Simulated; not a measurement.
## Migration barriers: interstitial H in amorphous Ga28O42 (a melt-quenched model of 70 atoms), charge state +1

Defect: interstitial H in amorphous Ga28O42 (a melt-quenched model of 70 atoms), charge state +1. Method: PBE, PAW (plane waves to 420 eV).

Settings: 70 host sites, the glass model's own volume, the Γ point alone, smearing 0.01 eV, spin-restricted, no image-charge correction. No zero-point or tunnelling terms. This is one neighbourhood of one small, fast-quenched model, and the added charge may sit on a native defect of the glass. The charge state is imposed; whether it is stable for some Fermi level was not computed. Sites that were not tried may lie lower.

Barriers: single points on a 2×2×2 k-point mesh shifted by half a step at the bands' geometries.

```
Route                                         Start site over the lowest site run (eV)  Hop (Å)  Forward barrier (eV)  Backward barrier (eV)                       Neighbours at the start                      Neighbours at the saddle  Saddle order  Forward, on the band's own sampling (eV)
--------------------------------------------  ----------------------------------------  -------  --------------------  ---------------------  --------------------------------------------  --------------------------------------------  ------------  ----------------------------------------
several atoms move together, Ga the farthest                                      0.19     1.28                  0.41                   0.10  O at 1.81, O at 1.88, O at 1.89, O at 1.93 Å  O at 1.81, O at 1.88, O at 1.89, O at 2.29 Å   not checked                                      0.41
```

Paths come from CI-NEB runs. The hop length and the neighbours in the table are those of the Ga atom that moves farthest, not of H: this barrier is for a rearrangement of the glass that holds the H, not for a plain hop of H.   A further band (several atoms move together, H the farthest, 3.76 Å) gave 1.21 eV forward on its own sampling, 1.21 eV above the lowest site run, but the program raised a warning about an end point of the band, so it is not taken as a result.

The whole set of runs took around 3 core-hours (rough).
